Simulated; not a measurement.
Consider TiC in the rock salt structure (space group Fm-3m, No. 225; a = 4.333 Å; relaxed with 0.1 eV smearing). Axes: x, y, z lie along the cube axes.

Calculations: PBE (plane waves to 420 eV, PAW, no spin-orbit coupling).

Before the change:

The shortest interatomic distance is 216.7 pm.

It is then changed as follows: tensile biaxial strain of 2.00 % in the plane normal to [001], as in epitaxy on a mismatched substrate; the out-of-plane cell vector and the atoms relax.

What happens to the out-of-plane strain, in-plane stress, shortest interatomic distance and energy relative to the base?

The out-of-plane strain amounts to -0.90 %; the mean in-plane stress (compression positive) comes out as -10.2 GPa; the shortest interatomic distance falls by 2.0 pm (216.7 pm → 214.7 pm); the energy grows by 14 meV/atom.

No phonon test of stability was made. All final runs are without spin polarisation.

The program is a first-principles code.
